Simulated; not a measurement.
Cl on the O site (Cl_O) in HfSiO4 (I4_1/amd) (start: the O site; 96-site cell, 2×2×2 shifted sampling). The numbers are results of PBE, PAW (plane waves to 420 eV), not measurements. Total energies of the localised charge states, counted from that of charge +1, and their image corrections (point charge with alignment); the host's valence-band maximum lies at 9.628 eV on the cells' energy zero and its gap is 5.31 eV.

```
charge         moment (μB)  E − E(first) (eV)  correction (eV)
------  ------------------  -----------------  ---------------
+1      not spin-polarised              0.000            0.251
0                      1.0             13.919            0.000
−1      not spin-polarised             26.902           -0.042
```

**Question.** Derive the transition levels above the valence-band maximum and say which of them are thermodynamic.

**Answer.** A level is the Fermi energy at which two charges have equal formation energy: ε(q/q′) = [E(q′) + corr(q′) − E(q) − corr(q)] / (q − q′) − E_VBM.
ε(+1/0) = [(13.919 + 0.000) − (0.000 + 0.251)] / 1 − 9.628 = 4.04 eV
ε(0/−1) = [(26.902 + -0.042) − (13.919 + 0.000)] / 1 − 9.628 = 3.31 eV
Charge 0 lies above the lower envelope where its neighbours cross, so the level that counts is ε(+1/−1) = [(26.902 + -0.042) − (0.000 + 0.251)] / 2 − 9.628 = 3.68 eV.
Thermodynamic levels at least 0.1 eV inside the gap: (+1/−1) at 3.68 eV. They hold to tenths of an eV in this cell. Charges with a result: +1, 0, −1. Others weren't obtained, and one of them could lie lower, also by skipping a charge. Flagged in the runs: a host whose relaxation on this sampling wasn't shown to rest, a strain field that reaches the edge of the cell.
